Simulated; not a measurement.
A geometry from early in the relaxation of the (111)B surface of zinc-blende BN, N-terminated, 2x2 cell from a buckled start (bottom of the slab: 3 H on 4 bottom sites).

Host crystal: zinc-blende BN, with a band gap (PBE, scalar-relativistic without spin-orbit coupling).

```
CELL_PARAMETERS angstrom
      5.12629     0.00000     0.00000
     -2.56315     4.43950     0.00000
      0.00000     0.00000    26.50000
ATOMIC_POSITIONS crystal
  B  0.32841 0.17160 0.34838
  B  0.84319 0.17160 0.34838
  B  0.32841 0.65682 0.34838
  B  0.83333 0.66667 0.36232
  N  0.16667 0.33334 0.37032
  N  0.66957 0.33915 0.36902
  N  0.16087 0.83044 0.36903
  N  0.66957 0.83044 0.36902
  B  0.16667 0.33333 0.42927
  B  0.66667 0.33333 0.42927
  B  0.16667 0.83333 0.42927
  B  0.66667 0.83333 0.42927
  N  0.00000 0.00000 0.44901
  N  0.50000 0.00000 0.44901
  N  0.00000 0.50000 0.44901
  N  0.50000 0.50000 0.44901
  B  0.99981 0.99998 0.50835
  B  0.50037 0.00026 0.50846
  B  0.99993 0.50016 0.50835
  B  0.50043 0.50045 0.50828
  N  0.33351 0.16715 0.52791
  N  0.83363 0.16699 0.52808
  N  0.33352 0.66682 0.52795
  N  0.83338 0.66688 0.52803
  B  0.33428 0.16842 0.58743
  B  0.83384 0.16700 0.58788
  B  0.33463 0.66696 0.58750
  B  0.83253 0.66676 0.58751
  N  0.16864 0.33475 0.60667
  N  0.66633 0.33383 0.60655
  N  0.16733 0.83457 0.60608
  N  0.66686 0.83336 0.60667
  B  0.17935 0.33977 0.67062
  B  0.66176 0.33983 0.67032
  B  0.16707 0.83492 0.66954
  B  0.66299 0.82290 0.67028
  N  0.00220 0.00006 0.68155
  N  0.49879 0.00066 0.68124
  N  0.00218 0.50218 0.68111
  N  0.49742 0.49936 0.68432
  H  0.33056 0.16943 0.30310
  H  0.83887 0.16944 0.30310
  H  0.33056 0.66113 0.30310
```

Slab: 43 atoms, 10.4 Å thick at the start with caps and adatoms (thin: gaps and levels are the slab's own); k 5x5x1, smearing 0.025 eV, dipole-corrected; one frame; the buckled start leaves no symmetry to hold, though lower structures may still exist; spin-polarised (3 μB a cell once relaxed), no spin-orbit, no U.

Problem. Which of the free atoms feel forces over three tenths of the largest in PBE, and what are they? Held atoms (counted from 1): 9, 10, 11, 12, 13, 14, 15, 16.

Solution. 

```json
[
 {"atom": "B33", "Fx (eV/Å)": "-0.99", "Fy": "-0.60", "Fz": "0.25"},
 {"atom": "N40", "Fx (eV/Å)": "0.70", "Fy": "0.37", "Fz": "0.39"},
 {"atom": "B36", "Fx (eV/Å)": "-0.19", "Fy": "0.75", "Fz": "0.40"},
 {"atom": "N29", "Fx (eV/Å)": "-0.34", "Fy": "-0.18", "Fz": "-0.74"},
 {"atom": "B34", "Fx (eV/Å)": "0.57", "Fy": "-0.35", "Fz": "0.34"},
 {"atom": "N6", "Fx (eV/Å)": "0.00", "Fy": "-0.73", "Fz": "0.01"},
 {"atom": "N7", "Fx (eV/Å)": "0.63", "Fy": "0.36", "Fz": "0.01"},
 {"atom": "N8", "Fx (eV/Å)": "-0.63", "Fy": "0.36", "Fz": "0.01"},
 {"atom": "N32", "Fx (eV/Å)": "0.02", "Fy": "0.25", "Fz": "-0.61"},
 {"atom": "N30", "Fx (eV/Å)": "0.28", "Fy": "-0.05", "Fz": "-0.58"},
 {"atom": "N31", "Fx (eV/Å)": "0.03", "Fy": "-0.08", "Fz": "-0.53"},
 {"atom": "N38", "Fx (eV/Å)": "0.48", "Fy": "0.09", "Fz": "-0.02"},
 {"atom": "N37", "Fx (eV/Å)": "-0.46", "Fy": "0.11", "Fz": "-0.01"},
 {"atom": "B25", "Fx (eV/Å)": "0.00", "Fy": "-0.07", "Fz": "0.43"},
 {"atom": "B27", "Fx (eV/Å)": "-0.10", "Fy": "0.03", "Fz": "0.42"},
 {"atom": "B28", "Fx (eV/Å)": "0.10", "Fy": "0.02", "Fz": "0.39"}
]
```
